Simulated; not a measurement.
Evanescent states of PbI$_{2}$ (P-3m1, CdI2 type, 3 atoms a cell, 41.8 Å³ an atom) along the normal of (110)

Level of theory: r2SCAN (plane waves, PAW).

The gap is the functional's own, uncorrected, and κ follows it; spin-orbit coupling is left out. Mid-gap means the computed energy nearest the middle.

Energies count from the valence-band top; κ is the least over a 6×4 mesh across the current.

```
E (eV)  κ (1/Å)  where
------  -------  -----
0.07      0.108  off Γ
0.20      0.175  off Γ
0.33      0.206  off Γ
0.46      0.212  off Γ
0.58      0.214  off Γ
0.71        ___  off Γ
0.84        ___  off Γ
0.97        ___  off Γ
1.10      0.214  off Γ
1.24        ___  off Γ
1.36        ___  off Γ
1.50        ___  off Γ
1.62        ___  off Γ
1.75        ___  off Γ
1.89        ___  off Γ
2.02      0.164  off Γ
2.15      0.149  off Γ
2.27      0.129  off Γ
2.40      0.101  off Γ
2.54      0.053  off Γ
```

Q: What belongs in the gaps?

A: 
- 0.71, κ (1/Å): 0.216
- 0.84, κ (1/Å): 0.216
- 0.97, κ (1/Å): 0.216
- 1.24, κ (1/Å): 0.211
- 1.36, κ (1/Å): 0.207
- 1.50, κ (1/Å): 0.202
- 1.62, κ (1/Å): 0.195
- 1.75, κ (1/Å): 0.187
- 1.89, κ (1/Å): 0.177
